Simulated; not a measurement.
We consider chalcopyrite LiInTe2, described by revPBE (plane waves, PAW).

Run with plane-wave cutoff 520 eV, 8×8×8 k mesh, Fermi–Dirac smearing 0.01 eV, scalar-relativistic PAW data made under PBE.

Energies at three volumes about the minimum:

| V (Å³/atom) | E − E_lowest (meV/atom) |
|---|---|
| 34.691 | 1.03 |
| 35.399 | 0.00 |
| 36.107 | 0.84 |

Fit a parabola by hand: where is the minimum, and what is the bulk modulus?

Slopes: (0.00 − 1.03)/(35.399 − 34.691) = -1.455 and (0.84 − 0.00)/(36.107 − 35.399) = 1.186 meV/Å³. Curvature E″ = 2 × (1.186 − (-1.455))/(36.107 − 34.691) = 3.730 meV/Å⁶. From the middle of the first interval, the slope vanishes at V0 = 35.0450 − (-1.455)/3.730 = 35.435 Å³/atom. B = V0 E″ = 35.435 × 3.730 meV/Å³ × 0.1602 GPa per meV/Å³ = 21.2 GPa. The full Birch–Murnaghan fit to all volumes gives V0 = 35.423 Å³/atom and B0 = 21.1 GPa.

Shape and atoms are relaxed at each volume.

Note: the cell is over a tenth larger than the published one: the level's own overestimate first of all, though another phase or state, or a fault of the published cell, is possible; the bulk modulus comes from volumes at which shape and atoms were relaxed.

The program is a quantum-chemistry and plane-wave code.
